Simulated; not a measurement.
Substrate model: beta-cristobalite SiO2(111) with single silanols, 2x2 cell, lowest Si atoms H-capped and held; cell 10.3 x 10.3 Å at 60°; in-plane lattice constant set by hand; about 7 Å thick over the host's atoms, 24 atoms held. All values below come from PBE-D3(BJ) (plane waves to 420 eV, PAW). k mesh 1 x 1 x 1. The slab states were run without spin polarisation. No Hubbard U. Results hold for this slab, coverage and mesh. Energies are static: no zero-point or thermal part. Each state was relaxed from one prepared geometry.

End state of this step: H2O attacks the fragment of DMZ (once exchanged) and alkane forms. Atoms near the product:

```
atom     x (Å)  y (Å)   z (Å)
------  ------  -----  ------
Si(4)   12.506  4.568   7.630
Si(13)   9.904  6.007   6.600
O(28)   11.023  5.253   7.516
O(50)    7.629  4.379   9.292
O(52)   12.830  4.264   9.207
H(53)   12.119  3.853   9.719
O(54)    9.885  8.632   9.188
H(55)   10.530  8.999   9.810
Zn(a0)   7.532  6.038   9.955
C(a5)   10.330  5.544  11.253
H(a6)   11.290  5.376  11.756
H(a7)    9.873  4.579  10.998
H(a8)   10.508  6.124  10.340
O(b0)    7.289  7.727  10.466
H(b1)    9.674  6.101  11.934
H(b2)    8.057  8.236  10.132
```

### Question
What energy does it take to move CH4 into the gas, one a cell, with the surface relaxed behind it, and what are its closest contacts before it leaves?

### Answer
0.19 eV. Its closest contacts to the rest of the cell: H(a6)...H(53) 2.68 Å, H(a7)...H(53) 2.68 Å, H(a7)...O(50) 2.83 Å.

Here DMZ is dimethylzinc. The cristobalite slab is an idealised model of a hydroxylated silica surface, not a relaxed bulk phase.
